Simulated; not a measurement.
Fluorite LaH2, treated with PBE-D4 (plane waves, PAW).

Settings: plane-wave cutoff 500 eV, 12×12×12 k mesh, Fermi–Dirac smearing 0.05 eV, scalar-relativistic PAW data made under PBE.

Computed at the level's own relaxed cell.

Q: What does this level give for the volume per atom and equilibrium lattice constant a?

A: 
volume per atom: 14.44 Å³/atom
equilibrium lattice constant a: 5.575 Å

The run finds no gap.

Note: the relaxation could not lower the start's symmetry, so the cell can be a saddle point above a distorted one.

Spin–orbit coupling is not included.

Computed values are for the static lattice.
